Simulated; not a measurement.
Structure of amorphous In9Ga9Zn9O35 (periodic cell):

```yaml
crystal:
  lattice:
    - [9.21267, 0.00000, 0.00000]
    - [0.00000, 9.21267, 0.00000]
    - [0.00000, 0.00000, 9.21267]
  atoms:
    - { symbol: In, position: [0.80033, 0.80941, 0.09795] }
    - { symbol: In, position: [0.82503, 0.14246, 0.65970] }
    - { symbol: In, position: [0.50761, 0.81142, 0.40106] }
    - { symbol: In, position: [0.36703, 0.10517, 0.23754] }
    - { symbol: In, position: [0.33530, 0.08815, 0.90408] }
    - { symbol: In, position: [0.69408, 0.50269, 0.54545] }
    - { symbol: In, position: [0.47346, 0.21532, 0.58847] }
    - { symbol: In, position: [0.88549, 0.83939, 0.45350] }
    - { symbol: In, position: [0.89915, 0.47395, 0.21794] }
    - { symbol: Ga, position: [0.28468, 0.78407, 0.70356] }
    - { symbol: Ga, position: [0.06694, 0.62565, 0.92711] }
    - { symbol: Ga, position: [0.44000, 0.77217, 0.02020] }
    - { symbol: Ga, position: [0.07565, 0.32251, 0.78609] }
    - { symbol: Ga, position: [0.70332, 0.16979, 0.03029] }
    - { symbol: Ga, position: [0.65237, 0.79252, 0.74865] }
    - { symbol: Ga, position: [0.35935, 0.47695, 0.38856] }
    - { symbol: Ga, position: [0.02085, 0.07120, 0.23939] }
    - { symbol: Ga, position: [0.37834, 0.47914, 0.83035] }
    - { symbol: Zn, position: [0.18192, 0.74292, 0.24503] }
    - { symbol: Zn, position: [0.10693, 0.28231, 0.44457] }
    - { symbol: Zn, position: [0.19585, 0.37119, 0.10432] }
    - { symbol: Zn, position: [0.02758, 0.98947, 0.93529] }
    - { symbol: Zn, position: [0.75726, 0.46730, 0.88047] }
    - { symbol: Zn, position: [0.70739, 0.14445, 0.34575] }
    - { symbol: Zn, position: [0.56490, 0.46648, 0.15867] }
    - { symbol: Zn, position: [0.15692, 0.02552, 0.58147] }
    - { symbol: Zn, position: [0.07364, 0.58493, 0.55135] }
    - { symbol: O, position: [0.69116, 0.27477, 0.52433] }
    - { symbol: O, position: [0.29674, 0.85299, 0.89787] }
    - { symbol: O, position: [0.75259, 0.61838, 0.72953] }
    - { symbol: O, position: [0.47638, 0.76344, 0.63049] }
    - { symbol: O, position: [0.34705, 0.05423, 0.68380] }
    - { symbol: O, position: [0.18482, 0.08234, 0.37976] }
    - { symbol: O, position: [0.73863, 0.24914, 0.85052] }
    - { symbol: O, position: [0.95899, 0.79180, 0.92600] }
    - { symbol: O, position: [0.29825, 0.34257, 0.52170] }
    - { symbol: O, position: [0.54509, 0.56368, 0.37324] }
    - { symbol: O, position: [0.61696, 0.84002, 0.94268] }
    - { symbol: O, position: [0.71218, 0.30029, 0.19134] }
    - { symbol: O, position: [0.97363, 0.44285, 0.91071] }
    - { symbol: O, position: [0.50618, 0.11465, 0.04853] }
    - { symbol: O, position: [0.44394, 0.56950, 0.00038] }
    - { symbol: O, position: [0.86020, 0.04552, 0.08005] }
    - { symbol: O, position: [0.11370, 0.57660, 0.12121] }
    - { symbol: O, position: [0.37833, 0.83758, 0.20507] }
    - { symbol: O, position: [0.21266, 0.59592, 0.77376] }
    - { symbol: O, position: [0.17494, 0.08635, 0.07767] }
    - { symbol: O, position: [0.00631, 0.85792, 0.24962] }
    - { symbol: O, position: [0.37541, 0.35308, 0.22197] }
    - { symbol: O, position: [0.03818, 0.11858, 0.75870] }
    - { symbol: O, position: [0.74893, 0.57603, 0.08157] }
    - { symbol: O, position: [0.75689, 0.92359, 0.63744] }
    - { symbol: O, position: [0.00777, 0.38065, 0.60574] }
    - { symbol: O, position: [0.51452, 0.06005, 0.40680] }
    - { symbol: O, position: [0.88477, 0.59423, 0.42609] }
    - { symbol: O, position: [0.51907, 0.41472, 0.71034] }
    - { symbol: O, position: [0.25717, 0.31910, 0.89015] }
    - { symbol: O, position: [0.23770, 0.63145, 0.41853] }
    - { symbol: O, position: [0.89913, 0.08058, 0.42497] }
    - { symbol: O, position: [0.70707, 0.84586, 0.30441] }
    - { symbol: O, position: [0.03824, 0.29656, 0.24206] }
    - { symbol: O, position: [0.10578, 0.81995, 0.60643] }
```

These are PBE, scalar-relativistic without spin-orbit coupling (plane waves to 420 eV, PAW) values and carry that method's errors. Neutral PBE cell, which sets pressure and energy (the geometry was relaxed on the zone centre alone): sampling: a 2×2×2 Γ-centred mesh; Fermi-Dirac width 0.02 eV; no spin polarisation. The usual formal charges leave 2 electrons over, so the level spacing at the Fermi energy parts defect or band states and needn't be the band gap.

It comes from a melt-quench run on a machine-learned potential (CHGNet), relaxed afterwards by DFT. O atoms were pushed apart under 1.9 Å during the dynamics, to hinder bonds among them. The hot cell started wider than the set density and was brought back towards it in steps. It is the lowest in DFT energy of 2 quenches. It is a model cell: composition and starting density were chosen by hand, and all elements were melted together. No dispersion term was used. Its density started from a set value of 5.97 and ended at 5.97 g/cm³. The quench (nominally 210 K/ps over its main leg) was far faster than any real one, so the model tends to hold more defects than a real film. Values belong to this one cell and scatter from quench to quench. The volume was held where the preparation left it.

Q: Give the pressure, the energy against reference phases and the spacing of the highest filled and lowest empty levels.

A: 
The pressure on a 2×2×2 Γ-centred mesh is 2.21 GPa, the largest force and stress component on that mesh (the relaxation ran on the zone centre alone) comes out as 0.15 eV/Å and 2.6 GPa and the energy relative to spinel ZnGa2O4 + bixbyite In2O3 + wurtzite ZnO + tetragonal indium (lowest mix at this level among the phases computed, not always the ambient ones) comes out as 0.161 eV/atom. The level spacing at the Fermi energy on a 2×2×2 Γ-centred mesh (PBE) is within the smearing (under twice its width).

Q: At PBE and the zone centre, how localised are the states just below and above the Fermi level (participation number: the atoms over which a state spreads)?

A: The highest filled state is spread over 56.6 atoms' worth, largest on In2, with weights by element (charge in smoothed Voronoi cells) O 0.50, In 0.22, Zn 0.14. The lowest empty state is spread over 37.3 atoms' worth, largest on In5, with weights by element (charge in smoothed Voronoi cells) O 0.58, In 0.28, Zn 0.07.

The spare electrons fill defect levels or the bottom of the conduction band, and on the 2×2×2 mesh the levels at the Fermi energy are partly filled.

Neighbours within In-In 3.12 Å, In-Ga 2.90 Å, In-Zn 2.90 Å, In-O 2.62 Å, Ga-Ga 2.68 Å, Ga-Zn 2.68 Å, Ga-O 2.26 Å, Zn-Zn 2.68 Å, Zn-O 2.48 Å, O-O 1.58 Å count as bonded. Two cations that share two anions don't count as bonded, nor two that share one unless they lie closer than In-In 3.04 Å, In-Ga 2.82 Å, In-Zn 2.82 Å, Ga-Ga 2.61 Å, Ga-Zn 2.61 Å, Zn-Zn 2.61 Å.
